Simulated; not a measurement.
The starting structures come from a database of crystals and need not be the phases stable at ambient conditions.

## Evanescent states of LaAsO4 (I4_1/a, not sure to be the ambient phase, 12 atoms a cell, 13.3 Å³ an atom) along the normal of (110)

Level of theory: r2SCAN (plane waves, PAW).

The gap is the functional's own. No spin-orbit coupling.

Energies count from the valence-band top; κ is the least over a 6×6 mesh across the current.

| E (eV) | κ (1/Å) | where |
|---|---|---|
| 0.12 | 0.173 | Γ |
| 0.34 | 0.264 | Γ |
| 0.57 | 0.302 | Γ |
| 0.81 | 0.326 | Γ |
| 1.03 | 0.343 | Γ |
| 1.26 | ___ | Γ |
| 1.50 | ___ | Γ |
| 1.73 | ___ | Γ |
| 1.96 | ___ | Γ |
| 2.19 | ___ | Γ |
| 2.42 | ___ | Γ |
| 2.65 | ___ | Γ |
| 2.88 | ___ | Γ |
| 3.10 | ___ | Γ |
| 3.33 | ___ | Γ |
| 3.56 | ___ | Γ |
| 3.79 | 0.327 | Γ |
| 4.03 | 0.305 | Γ |
| 4.25 | 0.274 | Γ |
| 4.49 | 0.231 | Γ |
| 4.71 | 0.158 | Γ |

Question: Fill in the missing entries.

Answer: 
- 1.26, κ (1/Å): 0.355
- 1.50, κ (1/Å): 0.365
- 1.73, κ (1/Å): 0.372
- 1.96, κ (1/Å): 0.376
- 2.19, κ (1/Å): 0.379
- 2.42, κ (1/Å): 0.379
- 2.65, κ (1/Å): 0.377
- 2.88, κ (1/Å): 0.373
- 3.10, κ (1/Å): 0.366
- 3.33, κ (1/Å): 0.357
- 3.56, κ (1/Å): 0.344
